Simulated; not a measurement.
The reference is Ag in the fcc (Cu type) structure (space group Fm-3m, No. 225; a = 4.1489 Å; relaxed with 0.1 eV smearing). Axes: x, y, z lie along the cube axes.

Level of theory: plane-wave PAW DFT at the PBE level (unnamed code 420 eV), no spin-orbit coupling, earlier PAW set.

Modification: tensile biaxial strain of 4.18 % in the plane normal to [001], as in epitaxy on a mismatched substrate; the out-of-plane cell vector and the atoms relax.

### Question
How does this affect the out-of-plane strain?

### Answer
The out-of-plane strain is -6.40 %.

### Question
How does this affect the in-plane stress?

### Answer
The mean in-plane stress (compression positive) comes out as -1.8 GPa.

Stability against distortions was not tested.
